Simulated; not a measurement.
(Zn,Cd,Mg)Se: Cd₈Mg₇ZnSe₁₆

A 32-atom cell of (Zn,Cd,Mg)Se started in the zinc blende structure, site fractions Zn 0.062, Cd 0.500, Mg 0.438, short-range order -0.28 among the nearest mixed sites of the first mixed sublattice (0 is random, a negative value favours unlike neighbours), space group I-42m at the end, an ordered arrangement that its symmetry holds.

The mixing enthalpy is taken against the end members in the zinc blende type (which need not be the stable form of CdSe and MgSe), relaxed in the same cell and mesh.

Level of theory: PBE (plane waves to 420 eV, PAW). No spin–orbit coupling; PBE gaps are too small against experiment. Its k-point mesh 3×3×3, Fermi–Dirac width 0.01 eV.

* **volume per atom**: 28.05 Å³
* **Cd–Se bonds (within 1.22 times the sum of covalent radii)**: 2.677 Å on average, from 2.673 to 2.682 (32)
* **Mg–Se bonds (within 1.22 times the sum of covalent radii)**: 2.599 Å on average, from 2.592 to 2.610 (28)
* **Se–Zn bonds (within 1.22 times the sum of covalent radii)**: 2.506 Å on average, from 2.506 to 2.506 (4)
* **mixing enthalpy per site of the mixed sublattice**: 9 meV
* **departure of the mean lattice parameter from Vegard's line**: under 0.15 %, inside the noise of the relaxations
* **PBE gap over the mesh and listed points off it**: 1.33 eV

```yaml
crystal:
  lattice:
    - [-6.05991, 6.08570, 6.08570]
    - [6.05991, -6.08570, 6.08570]
    - [6.05991, 6.08570, -6.08570]
  atoms:
    - { symbol: Mg, position: [0.00000, 0.24879, 0.75238] }
    - { symbol: Mg, position: [0.00000, 0.50000, 0.50000] }
    - { symbol: Mg, position: [0.00000, 0.75238, 0.24879] }
    - { symbol: Cd, position: [0.24894, 0.99971, 0.75165] }
    - { symbol: Zn, position: [0.00000, 0.00000, 0.00000] }
    - { symbol: Cd, position: [0.24806, 0.24835, 0.49729] }
    - { symbol: Cd, position: [0.24806, 0.49729, 0.24835] }
    - { symbol: Mg, position: [0.50359, 0.75121, 0.75121] }
    - { symbol: Cd, position: [0.24894, 0.75165, 0.99971] }
    - { symbol: Mg, position: [0.50000, 0.00000, 0.50000] }
    - { symbol: Mg, position: [0.49641, 0.24762, 0.24762] }
    - { symbol: Cd, position: [0.75106, 0.50271, 0.75077] }
    - { symbol: Mg, position: [0.50000, 0.50000, 0.00000] }
    - { symbol: Cd, position: [0.75106, 0.75077, 0.50271] }
    - { symbol: Cd, position: [0.75194, 0.00029, 0.24923] }
    - { symbol: Cd, position: [0.75194, 0.24923, 0.00029] }
    - { symbol: Se, position: [0.24980, 0.49551, 0.99444] }
    - { symbol: Se, position: [0.25188, 0.74444, 0.74444] }
    - { symbol: Se, position: [0.24980, 0.99444, 0.49551] }
    - { symbol: Se, position: [0.50107, 0.25536, 0.00556] }
    - { symbol: Se, position: [0.24124, 0.23640, 0.23640] }
    - { symbol: Se, position: [0.49893, 0.50449, 0.75429] }
    - { symbol: Se, position: [0.49893, 0.75429, 0.50449] }
    - { symbol: Se, position: [0.75876, 0.99517, 0.99517] }
    - { symbol: Se, position: [0.50107, 0.00556, 0.25536] }
    - { symbol: Se, position: [0.75020, 0.24571, 0.74464] }
    - { symbol: Se, position: [0.74812, 0.49255, 0.49255] }
    - { symbol: Se, position: [0.00000, 0.76360, 0.00483] }
    - { symbol: Se, position: [0.75020, 0.74464, 0.24571] }
    - { symbol: Se, position: [0.00000, 0.00483, 0.76360] }
    - { symbol: Se, position: [0.00000, 0.25556, 0.50745] }
    - { symbol: Se, position: [0.00000, 0.50745, 0.25556] }
```
